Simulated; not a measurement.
Base system: RbOH (space group P2_1/m, No. 11; a cell from a computed database, its experimental status unchecked).

```
CELL_PARAMETERS angstrom
      4.14705     0.00000     0.00000
      0.00000     4.11872     0.00000
     -1.48632     0.00000     5.77018
ATOMIC_POSITIONS crystal
  Rb 0.17430 0.25000 0.28989
  Rb 0.82570 0.75000 0.71011
  H  0.47489 0.25000 0.92200
  H  0.52511 0.75000 0.07800
  O  0.32558 0.25000 0.76726
  O  0.67442 0.75000 0.23274
```

Cartesian axes are those of the cell as printed.

Structures relaxed with the program, PBEsol, PAW, cutoff 420 eV, no spin-orbit coupling.

Base:

Simulated powder pattern, Co Kα, λ = 1.79026 Å (kinematic, ideal powder, no thermal factors, no anomalous dispersion; the 8 strongest lines at most, above 2 %, up to 2θ = 90°):

```
2θ (°)  I/Imax (%)       hkl
------  ----------  --------
27.50           25  (1 0 -1)
30.97           76     (011)
35.11           33     (101)
36.15           50     (002)
36.28          100     (110)
37.58           44  (1 1 -1)
46.95           24  (1 1 -2)
57.00           30     (112)
```

One thing is altered: biaxial strain −3.43 %, plane normal [001], relaxed out of plane (Cartesian); in-plane vectors clamped, the third vector and the atoms free.

How do the reflections move or split?


Simulated powder pattern, Co Kα, λ = 1.79026 Å (kinematic, ideal powder, no thermal factors, no anomalous dispersion; the 8 strongest lines at most, above 2 %, up to 2θ = 90°):

```csv
2θ (°),I/Imax (%),hkl
28.09,25,(1 0 -1)
31.49,79,(011)
35.30,55,(002)
35.62,37,(101)
37.60,100,(110)
38.65,50,(1 1 -1)
38.83,28,(1 0 -2)
57.38,31,(112)
```

The indices refer to the base's conventional cell; one index is shown for lines that coincide.

Whether these cells are dynamically stable was not tested.
